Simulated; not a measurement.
**How the band gap of LaI3 (Cmcm, No. 63; structure not from a measured cell) moves with the method**

No measured value is used here.

```csv
level (code),value (eV),cell (Å³/atom)
LDA,1.54,36.10
PBEsol,___,38.45
r²SCAN,___,41.45
r²SCAN-D4,2.26,39.99
r²SCAN+rVV10,2.16,39.09
HSE06,2.84,41.45
PBE0,3.54,41.45
```

Question: Fill in the missing entries.

Answer: 
- PBEsol, value (eV): 1.77
- r²SCAN, value (eV): 2.35

Computed values are for a static lattice. Levels without +SOC have no spin–orbit coupling; where heavier elements are present it shifts gaps, mostly down, and can invert bands.  LDA, PBEsol, r²SCAN, r²SCAN-D4, r²SCAN+rVV10, HSE06, PBE0: the gap is read on the k mesh or supercell of the run alone and can be too large. LDA, PBEsol, r²SCAN, r²SCAN-D4, r²SCAN+rVV10: the relaxation could not lower the start's symmetry, so the cell can be a saddle point above a distorted one. Values are at the level's own equilibrium cell; HSE06 at the r²SCAN cell; PBE0 at the r²SCAN cell. K meshes differ between the levels. The program's density-functional and Hartree–Fock values are scalar-relativistic unless marked +SOC, with PAW data made under PBE.
